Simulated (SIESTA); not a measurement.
**SIESTA run on SrAl2 (P4/nmm, 6 atoms in the cell): self-consistent single point**

Level of theory: LDA PW92, numerical atomic orbitals DZP, PseudoDojo LDA standard norm-conserving potentials (rewritten from UPF to PSML) run with SIESTA.

Input as run:

```
# files in the folder: Sr.psml Al.psml (PseudoDojo LDA standard)
SystemName  SrAl2
SystemLabel siesta

NumberOfAtoms                6
NumberOfSpecies              2
%block ChemicalSpeciesLabel
  1 38 Sr
  2 13 Al
%endblock ChemicalSpeciesLabel
LatticeConstant              1.0 Ang
%block LatticeVectors
     4.465480000    0.000000000    0.000000000
     0.000000000    4.465480000    0.000000000
     0.000000000    0.000000000    7.901320000
%endblock LatticeVectors
AtomicCoordinatesFormat      Bohr
%block AtomicCoordinatesAndAtomicSpecies
     4.219267107    0.000000000    4.860446810  1
     0.000000000    4.219267107   10.070884014  1
     0.000000000    0.000000000    0.000000000  2
     4.219267107    4.219267107    0.000000000  2
     0.000000000    4.219267107    3.017472646  2
     4.219267107    0.000000000   11.913858177  2
%endblock AtomicCoordinatesAndAtomicSpecies

XC.functional                LDA
XC.authors                   PW92
PAO.BasisSize                DZP
PAO.EnergyShift              0.005 Ry
MeshCutoff                   300 Ry
%block kgrid.MonkhorstPack
    5   0   0  0.0
    0   5   0  0.0
    0   0   3  0.0
%endblock kgrid.MonkhorstPack
OccupationFunction           MP
OccupationMPOrder            1
ElectronicTemperature        200.0 meV

MaxSCFIterations             150
SCF.Mixer.Method             Broyden
SCF.Mixer.Weight             0.25
SCF.Mixer.History            6
SCF.DM.Tolerance             1.0E-05
Diag.ParallelOverK           true
WriteForces                  true
Charge.Mulliken              end
```

Output, abridged:

```
reinit: Reading from file input.fdf

reinit: System Name: SrAl2
reinit: System Label: siesta

coor:   Atomic-coordinates input format  =     Cartesian coordinates
coor:                                            (in Bohr units)

siesta: Atomic coordinates (Bohr) and species
siesta:      4.21927   0.00000   4.86045  1        1
siesta:      0.00000   4.21927  10.07088  1        2
siesta:      0.00000   0.00000   0.00000  2        3
siesta:      4.21927   4.21927   0.00000  2        4
siesta:      0.00000   4.21927   3.01747  2        5
siesta:      4.21927   0.00000  11.91386  2        6

siesta: System type = bulk

initatomlists: Number of atoms, orbitals, and projectors:      6    70   108

siesta: ******************** Simulation parameters ****************************
redata: Spin configuration                          = none
redata: Time-Reversal Symmetry                      = T
redata: Number of Atomic Species                    =        2
redata: Mesh Cutoff                                 =   300.0000 Ry
redata: Net charge of the system                    =     0.0000 |e|
redata: Min. number of SCF Iter                     =        0
redata: Max. number of SCF Iter                     =      150
redata: SCF convergence failure will abort job
redata: SCF mix quantity                            = Hamiltonian
redata: Mix DM or H after convergence               =   F
redata: Recompute H after scf cycle                 =   F
redata: Mix DM in first SCF step                    =   T
redata: No kicks to SCF
redata: DM Mixing Weight for Kicks                  =     0.5000
redata: Require Harris convergence for SCF          =   F
redata: Harris energy tolerance for SCF             =     0.000100 eV
redata: Require DM convergence for SCF              =   T
redata: DM tolerance for SCF                        =     0.000010
redata: Require EDM convergence for SCF             =   F
   [... lines left out ...]
diag: Used triangular part                          = Lower
diag: Absolute tolerance                            =  0.100E-15
diag: Orthogonalization factor                      =  0.100E-05
diag: Memory factor                                 =  1.0000

superc: Internal auxiliary supercell:     5 x     5 x     3  =      75
superc: Number of atoms, orbitals, and projectors:    450   5250   8100

                        Single-point calculation

superc: Internal auxiliary supercell:     5 x     5 x     3  =      75
superc: Number of atoms, orbitals, and projectors:    450   5250   8100

outcell: Unit cell vectors (Ang):
        4.465480    0.000000    0.000000
        0.000000    4.465480    0.000000
        0.000000    0.000000    7.901320

outcell: Cell vector modules (Ang)   :    4.465480    4.465480    7.901320
outcell: Cell angles (23,13,12) (deg):     90.0000     90.0000     90.0000
outcell: Cell volume (Ang**3)        :    157.5564
new_DM -- step:     1
Initializing Density Matrix...

Attempting to read DM from file... Failed...
DM filled with atomic data:

InitMesh: MESH = 48 x 48 x 90 = 207360
InitMesh: Mesh cutoff (required, used) =   300.000   319.336 Ry

stepf: Methfessel-Paxton step function
       Using Hermite-Gauss polynomials of order  1
        iscf     Eharris(eV)        E_KS(eV)     FreeEng(eV)     dDmax    Ef(eV) dHmax(eV)
   scf:    1    -2090.838107    -2117.387984    -2117.390314  1.041359 -4.848858  4.519731
   scf:    2    -2119.700837    -2119.832565    -2119.818306  0.458163 -4.572469  1.291577
   scf:    3    -2120.147182    -2120.033443    -2120.023314  0.035045 -4.521104  1.117104
   scf:    4    -2120.120414    -2120.093206    -2120.086367  0.117490 -4.462585  0.191275
   scf:    5    -2120.085734    -2120.093773    -2120.085455  0.012632 -4.462651  0.176512
   scf:    6    -2120.095788    -2120.096895    -2120.089604  0.014341 -4.467313  0.017899
   [... 4 lines left out ...]
   scf:   11    -2120.097040    -2120.097042    -2120.089679  0.000089 -4.468526  0.000197
   scf:   12    -2120.097040    -2120.097041    -2120.089679  0.000048 -4.468557  0.000129
   scf:   13    -2120.097039    -2120.097040    -2120.089679  0.000027 -4.468574  0.000087
   scf:   14    -2120.097039    -2120.097039    -2120.089679  0.000014 -4.468582  0.000060
   scf:   15    -2120.097038    -2120.097039    -2120.089679  0.000009 -4.468588  0.000042
SCF Convergence by DM+H criterion
max |DM_out - DM_in|         :     0.0000089211
max |H_out - H_in|      (eV) :     0.0000424857
SCF cycle converged after 15 iterations

Using DM_out to compute the final energy and forces

siesta: E_KS(eV) =            -2120.0970

siesta: E_KS - E_eggbox =     -2120.0970

siesta: Atomic forces (eV/Ang):
     1   -0.000000    0.000000    0.122417
     2    0.000000    0.000000   -0.122417
     3   -0.000000   -0.000000    0.000000
     4    0.000000    0.000000   -0.000000
     5    0.000000   -0.000000   -0.279131
     6   -0.000000    0.000000    0.279131
   Tot    0.000000    0.000000    0.000000
   Max    0.279131
   Res    0.101598    sqrt( Sum f_i^2 / 3N )
   Max    0.279131    constrained

Stress tensor Voigt[x,y,z,yz,xz,xy] (kbar):      -20.24      -20.24       -6.54       -0.00        0.00       -0.00
(Free)E + p*V (eV/cell)    -2118.5484
Target enthalpy (eV/cell)    -2120.0897

siesta: Program's energy decomposition (eV):
siesta: Ebs     =      -582.396415
siesta: Eions   =      4166.764808
siesta: Ena     =      1671.741662
siesta: Ekin    =       582.244231
siesta: Enl     =       332.278522
siesta: Eso     =         0.000000
siesta: Edftu   =         0.000000
siesta: DEna    =        29.351031
siesta: DUscf   =         1.120175
siesta: DUext   =         0.000000
siesta: Ex      =      -504.470185
siesta: Ec      =       -65.597666
siesta: Exc     =      -570.067851
siesta: Eharris =     -2120.097038
siesta: Etot    =     -2120.097039
siesta: FreeEng =     -2120.089679

siesta: Atomic forces (eV/Ang):
siesta:      1   -0.000000    0.000000    0.122417
siesta:      2    0.000000    0.000000   -0.122417
siesta:      3   -0.000000   -0.000000    0.000000
siesta:      4    0.000000    0.000000   -0.000000
siesta:      5    0.000000   -0.000000   -0.279131
siesta:      6   -0.000000    0.000000    0.279131
siesta: ----------------------------------------
siesta:    Tot    0.000000    0.000000    0.000000

siesta: Stress tensor (static) (eV/Ang**3):
siesta:    -0.012631   -0.000000    0.000000
siesta:    -0.000000   -0.012631   -0.000000
siesta:     0.000000   -0.000000   -0.004085

siesta: Cell volume =        157.556363 Ang**3

siesta: Pressure (static):
siesta:                Solid            Molecule  Units
siesta:           0.00010654          0.00008404  Ry/Bohr**3
siesta:           0.00978221          0.00771618  eV/Ang**3
siesta:          15.67282452         12.36268745  kBar

mulliken: Atomic and Orbital Populations:

Species: Sr
Atom  Qatom  Qorb
               4s      5s      5s      4py     4pz     4px     5py     5pz
               5px
   1  9.167   1.920   0.605   0.004   1.962   1.962   1.962   0.256   0.241
              0.256
   2  9.167   1.920   0.605   0.004   1.962   1.962   1.962   0.256   0.241
              0.256

Species: Al
Atom  Qatom  Qorb
               3s      3s      3py     3pz     3px     3py     3pz     3px
               3Pdxy   3Pdyz   3Pdz2   3Pdxz   3Pdx2-y2
   3  3.116   1.467  -0.055   0.126   0.150   0.126   0.230   0.346   0.230
              0.135   0.080   0.104   0.080   0.098
   4  3.116   1.467  -0.055   0.126   0.150   0.126   0.230   0.346   0.230
   [... 5 lines left out ...]

mulliken: Qtot =       32.000

Mulliken Atomic Populations:
Atom #   charge [q] valence [e]  Species
     1     0.832870    9.167130  Sr
     2     0.832870    9.167130  Sr
     3    -0.115989    3.115989  Al
     4    -0.115989    3.115989  Al
     5    -0.716881    3.716881  Al
     6    -0.716881    3.716881  Al
 Total     0.000000
```

The run converged in 15 iterations.

The starting cell comes from a database of computed structures (which also holds hypothetical and non-ambient phases and stackings), without a prior relaxation at this level. Values carry the incompleteness of an atom-centred basis.

Cost on one core of a shared machine: roughly 2 min.
